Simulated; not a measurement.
Starting structure for a constructed model of the (111)B surface of 3C silicon carbide, C-terminated, (√3x√3)R30° Ge adatom at T4 (bottom of the slab: 3 H on 3 bottom sites).

```yaml
crystal:
  lattice:
    - [4.64569, 2.68219, 0.00000]
    - [-4.64569, 2.68219, 0.00000]
    - [0.00000, 0.00000, 27.50000]
  atoms:
    - { symbol: Si, position: [0.00000, 0.33333, 0.34516] }
    - { symbol: Si, position: [0.33333, 0.00000, 0.34516] }
    - { symbol: Si, position: [0.66667, 0.66667, 0.34516] }
    - { symbol: C, position: [0.00000, 0.66667, 0.36815] }
    - { symbol: C, position: [0.33333, 0.33333, 0.36815] }
    - { symbol: C, position: [0.66667, 0.00000, 0.36815] }
    - { symbol: Si, position: [0.00000, 0.66667, 0.43711] }
    - { symbol: Si, position: [0.33333, 0.33333, 0.43711] }
    - { symbol: Si, position: [0.66667, 0.00000, 0.43711] }
    - { symbol: C, position: [0.00000, 0.00000, 0.46010] }
    - { symbol: C, position: [0.33333, 0.66667, 0.46010] }
    - { symbol: C, position: [0.66667, 0.33333, 0.46010] }
    - { symbol: Si, position: [0.00000, 0.00000, 0.52907] }
    - { symbol: Si, position: [0.33333, 0.66667, 0.52907] }
    - { symbol: Si, position: [0.66667, 0.33333, 0.52907] }
    - { symbol: C, position: [0.00000, 0.33333, 0.55206] }
    - { symbol: C, position: [0.33333, 0.00000, 0.55206] }
    - { symbol: C, position: [0.66667, 0.66667, 0.55206] }
    - { symbol: Si, position: [0.00000, 0.33333, 0.62103] }
    - { symbol: Si, position: [0.33333, 0.00000, 0.62103] }
    - { symbol: Si, position: [0.66667, 0.66667, 0.62103] }
    - { symbol: C, position: [0.00000, 0.66667, 0.64401] }
    - { symbol: C, position: [0.33333, 0.33333, 0.64401] }
    - { symbol: C, position: [0.66667, 0.00000, 0.64401] }
    - { symbol: H, position: [0.00000, 0.33333, 0.29134] }
    - { symbol: H, position: [0.33333, 0.00000, 0.29134] }
    - { symbol: H, position: [0.66667, 0.66667, 0.29134] }
    - { symbol: Ge, position: [0.00000, 0.33333, 0.70866] }
```

Computed with PBE (plane waves to 420 eV, PAW).

Set-up: 28 atoms, 11.5 Å thick at the start with caps and adatoms (thin: gaps and levels are the slab's own); mesh 6x6x1; 0.025 eV smearing; dipole correction on; 6 atoms held, the rest relaxed; symmetry of the start imposed; spin-polarised, no spin-orbit, no U. Held atoms (counted from 1): 1, 2, 3, 4, 5, 6.

Question: Which atoms move most when this structure relaxes, how far, and what energy is gained?

Answer: the energy falls by 1.01 eV. In PBE it lies 0.02 eV a 1x1 cell over the lowest computed structure of the same composition ((√3x√3)R30° Ge adatom at H3). Moves over a fifth of the largest (Å, atoms counted from 1):

```
atom     Δx     Δy     Δz
----  -----  -----  -----
Ge28   0.00   0.00  -0.32
Si19   0.00   0.00  -0.23
C16    0.00   0.00  -0.16
Si20   0.00   0.00   0.16
Si21   0.00   0.00   0.16
C22    0.10  -0.06   0.00
C23   -0.10  -0.06   0.00
C24    0.00   0.11   0.00
```

Path of the relaxation:

```csv
step,E − E_final (eV)
1,1.015
2,0.177
3,0.015
4,0.001
5,0.000
6,0.000
7,0.000
```
